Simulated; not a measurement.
Structure of amorphous Si₅₆O₅₆C₂₈ (periodic cell):

```
CO2Si2
1.0
   12.68577    -0.04935    -0.35017
   -0.04935    12.54008     0.00264
   -0.35017     0.00264    12.51985
Si O C
56 56 28
Cartesian
  6.72383  11.62130   2.99836
  0.61115   3.45154   2.08219
  0.93083   1.23580  11.14815
  4.42588   9.27405   1.99514
  7.02063   7.99739   8.02255
  7.81754   3.23942  10.75103
  5.85418   5.32256   3.10113
  0.00841  11.52879   0.48596
  6.01592  11.66950   9.90762
  4.91026   0.20483   7.40441
  2.37058   0.75711   3.90982
  5.06216   4.24505   9.53437
  4.17013   7.17551   0.55278
 11.84567   2.60774  11.03816
  7.57327   6.28323   5.87098
  8.98323   1.70362   3.39863
  3.11374  11.25817   1.54677
  1.72391  10.28511   4.46623
  5.97410   1.56600  12.07212
 12.09045   7.83156   3.65041
  2.52239   6.39391   7.44340
  4.91325   6.85843   5.38366
  2.82277  11.44612   7.11974
  6.64276   9.10602   2.78108
  5.66296   2.34920   8.37817
 11.28941   5.98699  10.37014
  2.00394   4.54287   9.87625
  9.50928   0.37055   6.44351
  9.74714  11.39852   3.71124
  2.14386   7.44650   4.84992
  3.95913  10.07793  11.52977
 10.57349   3.81103  -0.06870
 10.90058   8.45722  11.85446
  5.13945   4.51009  11.87758
  7.94835   2.48655   8.15511
 11.08639   5.39251   2.41580
  9.64728   4.09994   4.99981
 11.48117   0.94756   7.52600
  1.28136   0.62736   8.04358
  3.69750   3.09597   1.99501
  4.14314   8.60900   8.16678
 10.38610   1.26136   9.73688
  9.85719   8.74995   5.64970
 11.70091   1.51357   1.76809
  8.50530   8.55153   1.07143
  7.27671  10.90842   7.22177
  6.38573   8.66505   5.02866
  3.24849   2.73954  12.15691
  1.36823   3.52549   7.32763
 10.72707  10.78787  10.10445
  9.50546  12.39171   0.86115
 11.17782   3.18806   6.62057
  0.94521   7.74147  11.91108
  8.77958   0.03073  11.03378
  9.95283   8.05566   8.74404
  9.78919   3.52019   9.28156
 10.60287   8.97078  10.05217
 11.42668  10.32083  11.78632
 10.24612   4.97086   1.07651
  2.25001   3.84232  11.32256
  8.33017   8.05921   9.00048
  8.75932  11.53481   6.93776
  9.33637   0.33171   4.61357
  0.08469   8.25010   0.39531
  6.89116   6.45980   7.40600
  1.07156   3.56929   8.94210
  4.42438   1.65472  11.58236
  1.91692   1.96710   7.18687
  0.43177   1.99658   2.95780
  0.01502  12.51355  11.76428
 10.50763   6.88653  11.50550
  1.58015   9.16811  11.30057
 11.25634   7.03333   2.47723
  2.19792   3.82283   2.11052
 10.28302   4.93455   3.75002
 10.53960   1.89239   2.91682
  3.88908   7.68349   2.12172
 10.58883   6.58080   8.93018
  9.91092   8.76783   0.25519
  6.11207  11.93561   6.63531
  5.40666  10.55509  10.94578
  8.50359   1.60246   6.83073
 12.55664   4.67877   2.43675
  1.52385   0.79811   9.67379
 10.27803   8.77634   7.28829
  1.75165  10.94180   5.96070
  3.66869  11.24411  -0.07047
  3.46561   6.50909   4.64981
  6.41259   3.29428  12.01504
  3.51545   4.69727   9.19857
  1.66828   7.35650   6.41631
 -0.00239   3.76512   6.48184
  2.67469   6.97780  -0.04405
 10.68514   4.03196   7.95760
  1.42797  11.16155   1.21929
  5.62989   8.41236   8.80895
  7.03192  10.92309   8.85001
  4.80238   4.11013   2.72105
  0.80035   7.01152   4.07058
  2.33149   4.82549   6.92809
  9.10881  11.00545  10.59178
  4.67817   8.87083   0.20127
  2.08247   1.53307  12.25566
  8.78758   5.18670   5.87669
  2.69203   8.95862   4.45170
  3.73696  10.00585   7.39238
  8.59415   2.97606   4.32204
  4.09704   7.15285   7.09112
  9.89036  10.24810   4.86435
  2.33786  11.51106   3.51521
 11.06146   7.87089   4.94073
  4.75099  12.19592   9.00265
 11.32773  11.56508   2.71512
  8.55042  11.36612   2.25390
  8.12019   8.12647   5.65396
  6.17356   5.70653   4.80704
  4.28557   0.24659   2.08746
  7.93041   1.58931   1.78256
 11.40603  12.24920   1.35953
 12.06486  10.55545   3.07256
  5.56771   5.98779   0.37797
  2.70104   9.19107  10.47805
  8.90696   2.55259  12.17184
  6.94916   0.60261  10.70567
 12.05956   2.77924   0.44061
  8.95078   1.72342   0.75311
  5.75180   0.28826   2.00963
  1.30254   6.24116   9.80472
  3.51853   1.31430   2.55104
  8.13392   9.97362   2.03236
  7.03403   1.78684   9.68257
  6.39198   6.28684   1.61501
  2.20580   7.06230   9.11914
  7.14394   7.47954   1.75718
  0.08485   9.61898   3.89248
  7.22510   9.15165   6.61264
 10.83938   4.23509  10.70495
  0.31495   6.56360  10.74732
  2.83873   8.32587   9.41065
  6.61191   1.24678   1.38310
```

Methods: PBE, scalar-relativistic without spin-orbit coupling; r2SCAN, scalar-relativistic without spin-orbit coupling. Neutral PBE cell, which sets geometry, pressure and energy: sampling: a 2×2×2 Γ-centred mesh; Fermi-Dirac width 0.02 eV; no spin polarisation.

A CHGNet melt-quench gave the starting glass, which DFT then relaxed. O atoms were pushed apart under 1.9 Å during the dynamics, to hinder bonds among them. The hot cell started wider than the set density and was brought back towards it in steps. It is the lowest in DFT energy of 4 quenches. It is a model cell: composition and starting density were chosen by hand, and all elements were melted together. No dispersion term was used. Its density started from a set value of 2.34 and ended at 2.34 g/cm³. Cooling (nominally 240 K/ps over its main leg) ran many orders faster than in experiment, which tends to leave more defects and strain. Values belong to this one cell and scatter from quench to quench. Volume and shape were free in the relaxation.

Question: Give the pressure, the energy against reference phases and the spacing of the highest filled and lowest empty levels.

Answer: 
```json
{
 "Pressure on a 2×2×2 Γ-centred mesh": "0.00 GPa",
 "Largest force and stress component on that mesh (the relaxation ran on the zone centre alone)": "0.20 eV/Å and 0.0 GPa",
 "Energy relative to alpha cristobalite + 6H silicon carbide (lowest mix at this level among the phases computed, not always the ambient ones)": "0.536 eV/atom",
 "Gap on a 2×2×2 Γ-centred mesh (PBE)": "0.20 eV",
 "Gap at the zone centre (PBE)": "0.27 eV",
 "Gap at the zone centre (r2SCAN)": "0.32 eV",
 "Distance between the nearest levels spread over more than a fifth of the atoms or a third of the atoms of their main element (six at least) (PBE, zone centre)": "0.27 eV"
}
```

Question: At PBE and the zone centre, how localised are the states just below and above the Fermi level (participation number: the atoms over which a state spreads)?

Answer: The highest filled state is spread over 20.1 atoms' worth, largest on C138, with weights by element (charge in smoothed Voronoi cells) C 0.54, Si 0.33, O 0.13. The lowest empty state is spread over 31.2 atoms' worth, largest on C134, with weights by element (charge in smoothed Voronoi cells) C 0.50, Si 0.40, O 0.11.

The spacing changes with the k-points (0.27 eV at the zone centre, 0.20 eV on the 2×2×2 mesh), so it is a value of this cell and mesh.

Bonds are counted up to Si-Si 2.60 Å, Si-O 2.22 Å, Si-C 2.19 Å, O-O 1.58 Å, O-C 1.70 Å, C-C 1.78 Å. Two cations that share two anions don't count as bonded, nor two that share one unless they lie closer than Si-Si 2.38 Å, Si-C 2.00 Å, C-C 1.63 Å.

A PBE run started with 1 μB on atoms that lack a bond or may hold spare charge lost its moments; other starts weren't tried.
